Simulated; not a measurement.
Structures of equal composition on the (100) surface of rock-salt TaC: a layer of Cu, one atom over each C; a layer of Cu, one atom over each Ta. The slabs share one bottom face, and each structure is named by its start. These are constructed structures in small cells; real faces may alloy, dewet or reconstruct in larger ones, and not all known structures of the face are among them. Slabs of about 14 Å with all that they carry, Fermi-Dirac smearing of 0.1 eV. Bottom of the slabs: a bare face, its two planes held. Relaxed from the named starts with such symmetry as they have, on meshes of like density; energies extrapolated to zero smearing; no spin-orbit coupling, no U. Spin-polarised runs, if any, are marked in brackets, and their order is one that fits the cell; the others ran without spin.

Host crystal: rock-salt TaC, a metal or without a clear band gap (PBE).

Calculation: PBE (plane waves to 420 eV, PAW).

Problem. Put the candidates in order of energy per 1x1 cell, lowest first, for PBE.

Solution. a layer of Cu, one atom over each C (0.000 eV), a layer of Cu, one atom over each Ta (0.795 eV)
